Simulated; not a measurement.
Consider this model of amorphous B$_{24}$O$_{36}$.

```yaml
crystal:
  lattice:
    - [9.44307, 0.09360, 0.14012]
    - [0.09360, 8.97654, -0.24930]
    - [0.14012, -0.24930, 8.61874]
  atoms:
    - { symbol: B, position: [0.10878, 0.84079, 0.67825] }
    - { symbol: B, position: [0.41976, 0.20215, 0.92115] }
    - { symbol: B, position: [0.43416, 0.02799, 0.56992] }
    - { symbol: B, position: [0.73085, 0.20344, 0.13821] }
    - { symbol: B, position: [0.00184, 0.60683, 0.25172] }
    - { symbol: B, position: [0.20004, 0.56768, 0.66169] }
    - { symbol: B, position: [0.11400, 0.82311, 0.14000] }
    - { symbol: B, position: [0.99543, 0.42378, 0.56301] }
    - { symbol: B, position: [0.79021, 0.49127, 0.76548] }
    - { symbol: B, position: [0.87375, 0.80967, 0.01266] }
    - { symbol: B, position: [0.32108, 0.19365, 0.37335] }
    - { symbol: B, position: [0.49959, 0.62714, 0.28967] }
    - { symbol: B, position: [0.52392, 0.34417, 0.26789] }
    - { symbol: B, position: [0.73514, 0.76005, 0.77216] }
    - { symbol: B, position: [0.94921, 0.95407, 0.49643] }
    - { symbol: B, position: [0.56523, 0.02602, 0.07922] }
    - { symbol: B, position: [0.68434, 0.93640, 0.55135] }
    - { symbol: B, position: [0.76524, 0.67802, 0.25408] }
    - { symbol: B, position: [0.32177, 0.44200, 0.87338] }
    - { symbol: B, position: [0.88516, 0.31619, 0.94477] }
    - { symbol: B, position: [0.37506, 0.83476, 0.16097] }
    - { symbol: B, position: [0.06802, 0.18721, 0.41300] }
    - { symbol: B, position: [0.09679, 0.43808, 0.02787] }
    - { symbol: B, position: [0.27388, 0.02317, 0.78675] }
    - { symbol: O, position: [0.23008, 0.48533, 0.99700] }
    - { symbol: O, position: [0.99898, 0.83855, 0.57907] }
    - { symbol: O, position: [0.39450, 0.96538, 0.70500] }
    - { symbol: O, position: [0.00738, 0.86083, 0.04272] }
    - { symbol: O, position: [0.18754, 0.23378, 0.33272] }
    - { symbol: O, position: [0.97347, 0.28644, 0.49024] }
    - { symbol: O, position: [0.09473, 0.72112, 0.24977] }
    - { symbol: O, position: [0.43606, 0.35110, 0.90369] }
    - { symbol: O, position: [0.82375, 0.83965, 0.86835] }
    - { symbol: O, position: [0.43987, 0.22270, 0.28456] }
    - { symbol: O, position: [0.63069, 0.68236, 0.31584] }
    - { symbol: O, position: [0.88862, 0.49709, 0.64758] }
    - { symbol: O, position: [0.12397, 0.49210, 0.55039] }
    - { symbol: O, position: [0.02444, 0.35829, 0.91629] }
    - { symbol: O, position: [0.68577, 0.05942, 0.15764] }
    - { symbol: O, position: [0.65891, 0.32870, 0.20238] }
    - { symbol: O, position: [0.53440, 0.12220, 0.96460] }
    - { symbol: O, position: [0.14228, 0.97288, 0.75518] }
    - { symbol: O, position: [0.38596, 0.71354, 0.25000] }
    - { symbol: O, position: [0.02369, 0.47623, 0.16569] }
    - { symbol: O, position: [0.77900, 0.37133, 0.85857] }
    - { symbol: O, position: [0.24410, 0.88747, 0.11896] }
    - { symbol: O, position: [0.49463, 0.90035, 0.10884] }
    - { symbol: O, position: [0.85627, 0.21963, 0.05732] }
    - { symbol: O, position: [0.87429, 0.62290, 0.33621] }
    - { symbol: O, position: [0.46768, 0.48133, 0.31330] }
    - { symbol: O, position: [0.04523, 0.03739, 0.41582] }
    - { symbol: O, position: [0.78957, 0.73000, 0.10811] }
    - { symbol: O, position: [0.56576, 0.00951, 0.50212] }
    - { symbol: O, position: [0.28881, 0.14114, 0.89176] }
    - { symbol: O, position: [0.67221, 0.82789, 0.65439] }
    - { symbol: O, position: [0.33246, 0.11650, 0.50604] }
    - { symbol: O, position: [0.70364, 0.61357, 0.79763] }
    - { symbol: O, position: [0.80814, 0.98143, 0.48186] }
    - { symbol: O, position: [0.18458, 0.71432, 0.71023] }
    - { symbol: O, position: [0.30644, 0.48640, 0.72730] }
```

Methods: PBE, scalar-relativistic without spin-orbit coupling; r2SCAN, scalar-relativistic without spin-orbit coupling; HSE06, scalar-relativistic without spin-orbit coupling. Neutral PBE cell, which sets geometry, pressure and energy: sampling: a 2×2×2 Γ-centred mesh; Fermi-Dirac width 0.02 eV; no spin polarisation. Exact exchange is cut at the faces of this 9 Å cell, which leaves hybrid gaps a finite-size error.

The cell was made by melting and quenching with the CHGNet potential and then relaxed with DFT. O atoms were pushed apart under 1.9 Å during the dynamics, to hinder bonds among them. The hot cell was widened where its pressure passed 15 GPa and brought back towards the set density. It is the lowest in DFT energy of 2 quenches. It is a model cell: composition and starting density were chosen by hand, and all elements were melted together. No dispersion term was used. Its density started from a set value of 1.90 and ended at 1.90 g/cm³. Cooling (nominally 81 K/ps over its main leg) ran many orders faster than in experiment, which tends to leave more defects and strain. Values belong to this one cell and scatter from quench to quench. The volume was held where the preparation left it and the shape relaxed.

Question: Give the pressure, the energy against reference phases and the spacing of the highest filled and lowest empty levels.

Answer: 
| Quantity | Result |
|---|---|
| Pressure on a 2×2×2 Γ-centred mesh | 1.67 GPa |
| Largest force and stress component on that mesh (the relaxation ran on the zone centre alone) | 0.03 eV/Å and 1.7 GPa |
| Energy relative to B2O3 (P3_121) (lowest mix at this level among the phases computed, not always the ambient ones) | 0.047 eV/atom |
| Level gap on a 2×2×2 Γ-centred mesh (PBE) | 5.79 eV |
| Level gap at the zone centre (PBE) | 5.79 eV |
| Level gap at the zone centre (r2SCAN) | 6.35 eV |
| Level gap at the zone centre (HSE06) | 7.56 eV |
| Distance between the nearest levels spread over more than a fifth of the atoms or a third of the atoms of their main element (six at least) (PBE, zone centre) | 6.10 eV |

Question: At PBE and the zone centre, how localised are the states just below and above the Fermi level (participation number: the atoms over which a state spreads)?

Answer: The highest filled state is spread over 11.2 atoms' worth, largest on O35, with weights by element (charge in smoothed Voronoi cells) O 0.94, B 0.06. The lowest empty state is spread over 52.4 atoms' worth, largest on B6, with weights by element (charge in smoothed Voronoi cells) O 0.59, B 0.41.

At PBE the highest filled level is only partly localised, as in a band tail, and the nearest spread-out levels lie 6.1 eV apart at the zone centre.

Neighbours within B-B 1.97 Å, B-O 1.62 Å, O-O 1.58 Å count as bonded. Two cations that share two anions don't count as bonded, nor two that share one unless they lie closer than B-B 1.80 Å.

Added carriers, by PBE, scalar-relativistic without spin-orbit coupling on the zone centre alone. Charged cells keep the cell fixed and stand in a uniform background, with no image correction, at a width of 0.01 eV; where the count is odd the moment is locked at 1 μB, unless the neutral cell bore moments. Each starts from the undistorted neutral geometry alone. PBE's self-interaction favours spread-out carriers, so it can miss traps that a hybrid finds.

Question: What happens at PBE when the cell takes an extra electron and the atoms relax?

Answer: Relaxation lowers the charged cell by 0.38 eV. The largest moves are O44 0.91 Å, B23 0.71 Å, O36 0.68 Å, O25 0.55 Å. The level that holds the added charge spreads over 6.8 atoms' worth, most on B6 (weight 0.25): a partly localised carrier. No bond crosses its cut-off with a change of over 0.15 Å. Made neutral again at that geometry, the cell lies +2.34 eV from the neutral start.

Question: What happens at PBE when the cell takes a hole and the atoms relax?

Answer: Relaxation lowers the charged cell by 0.10 eV. The largest moves are O36 0.61 Å, O37 0.41 Å, O60 0.37 Å, B8 0.36 Å. The level that was emptied spreads over 19.5 atoms' worth, most on O43 (weight 0.10): a carrier spread over the cell. No bond crosses its cut-off with a change of over 0.15 Å. Made neutral again at that geometry, the cell lies +0.12 eV from the neutral start.
